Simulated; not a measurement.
# How the smallest direct gap on the k points sampled of fluorite PbF2 (high-temperature phase) moves with the method

No measured value is used here.

```tsv
level (code)	value (eV)
LDA+SOC	___
PBE+SOC	4.18
r²SCAN+SOC	___
HSE06+SOC	___
PBE0	6.59
r²SCAN0	6.95
Hartree–Fock	12.73
G0W0@PBE	6.94 ± 0.008
G0W0@r²SCAN	7.24 ± 0.008
```

What belongs in the gaps?


- LDA+SOC, value (eV): 4.04
- r²SCAN+SOC, value (eV): 4.66
- HSE06+SOC, value (eV): 5.47

Computed values are for a static lattice. Spin–orbit coupling is included only where a level's name says +SOC; with heavier elements it mostly lowers gaps and can invert bands.  A ± on a computed value is a rough bar: the spread of its extrapolation, a floor set from checks against published values, or a statistical error. All values are at published cells, not relaxed ones; the G0W0 rows use a slightly larger cell than the others. Cutoffs and k meshes differ between the levels. The program's density-functional and Hartree–Fock values are scalar-relativistic unless marked +SOC, with PAW data made under PBE.
